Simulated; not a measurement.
# A computed series for Rh: response to strain

Take Rh in the fcc (Cu type) structure (space group Fm-3m, No. 225; relaxed with 0.1 eV smearing) as the base.

```xyz
1
Lattice="0.0000 1.9008 1.9008 1.9008 0.0000 1.9008 1.9008 1.9008 0.0000" Properties=species:S:1:pos:R:3 pbc="T T T"
Rh     0.0000     0.0000     0.0000
```

Cartesian axes are those of the cell as printed.

Strains are applied to the cell and any free atomic positions relax; under biaxial strain the out-of-plane vector relaxes too.

Calculations: r2SCAN, PAW, 500 eV (spin-orbit coupling left out).

Candidates:
(a) biaxial strain −1.25 %, plane normal [111], relaxed out of plane
(b) biaxial strain −0.83 %, plane normal [111], relaxed out of plane
(c) biaxial strain −2.08 %, plane normal [111], relaxed out of plane

Notes on the quantities. energy relative to the base: free energy F.

Question: Order them by energy relative to the base, lowest first.

Answer: (b) biaxial strain −0.83 %, plane normal [111], relaxed out of plane (+3.7 meV/atom), (a) biaxial strain −1.25 %, plane normal [111], relaxed out of plane (+8.5 meV/atom), (c) biaxial strain −2.08 %, plane normal [111], relaxed out of plane (+24 meV/atom)

Stability against distortions was not tested. The final runs are not spin-polarised.
